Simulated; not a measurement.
W, response to strain

Start from W in the bcc (W type) structure (space group Im-3m, No. 229; a = 3.184 Å; relaxed with 0.1 eV smearing). Axes: x, y, z lie along the cube axes.

Strains are applied to the cell and any free atomic positions relax; under biaxial strain the out-of-plane vector relaxes too.

Method: PBE (plane waves to 420 eV, PAW, no SOC).

```tsv
biaxial strain, plane normal [001], relaxed out of plane (%)	out-of-plane strain (%)
-3	2.65
-2.5	2.15
-2	1.69
-1.5	1.24
-1	0.81
-0.5	?
0	0.00
```

Fit ε⊥ = −νε + γε² (strains in %) to the rows shown and predict the withheld row.

Least squares on the printed values gives ν = 0.77 (the biaxial Poisson response) and γ = 0.037 (largest residual 0.01 %); this predicts 0.39 %, and the run gives 0.40 %, in agreement.

Whether these cells are dynamically stable was not tested. The final runs are not spin-polarised.

The program is a quantum-chemistry and plane-wave code.
